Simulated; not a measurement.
The starting structures come from a database of crystals and need not be the phases stable at ambient conditions.

By PBEsol, the system below comes out a metal.

Crystal: AlAu (Pm-3m, CsCl type, not sure to be the ambient phase, 2 atoms a cell, 16.8 Å³ an atom, -5 GPa at this level); planes in its conventional cell.

All values below come from PBEsol (plane waves, PAW).

Ballistic conductance counts the channels of both spins, as a mean over 0.1 eV about the Fermi level; spin-orbit coupling is left out.

```json
[
 {"plane": "(111)", "area (Å²)": "18.0", "G/A (10¹⁵ S/m²)": "1.0"},
 {"plane": "(110)", "area (Å²)": "14.7", "G/A (10¹⁵ S/m²)": "(withheld)"},
 {"plane": "(001)", "area (Å²)": "10.4", "G/A (10¹⁵ S/m²)": "(withheld)"}
]
```

Question: Complete the blanks.

Answer: 
- (110), G/A (10¹⁵ S/m²): 0.98
- (001), G/A (10¹⁵ S/m²): 0.95
